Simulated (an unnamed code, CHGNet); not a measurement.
## HgTe (P3₁21, No. 152, 6 atoms in the cell; start mp-358; a measured phase of this formula has another space group): properties by level of theory

| level (code) | lattice constant a (Å) | c axis length (Å) |
|---|---|---|
| CHGNet-r²SCAN | (withheld) | 11.837 |
| LDA (unnamed code) | 4.437 | 10.065 |
| r²SCAN+rVV10 (unnamed code) | (withheld) | (withheld) |

Question: What belongs in the gaps?

Answer: 
- CHGNet-r²SCAN, lattice constant a (Å): 4.606
- r²SCAN+rVV10 (unnamed code), lattice constant a (Å): 4.557
- r²SCAN+rVV10 (unnamed code), c axis length (Å): 10.282

Caveats: the cell has another shape than the first-principles one, perhaps another minimum in the same group (CHGNet-r²SCAN); the relaxation could not lower the start's symmetry, so the cell can be a saddle point above a distorted one (CHGNet-r²SCAN). The unnamed code's density-functional and Hartree–Fock values are scalar-relativistic unless marked +SOC, with PAW data made under PBE.

Computed values are for the static lattice.

A start named mp-… is a Materials Project structure, which need not be a measured phase.
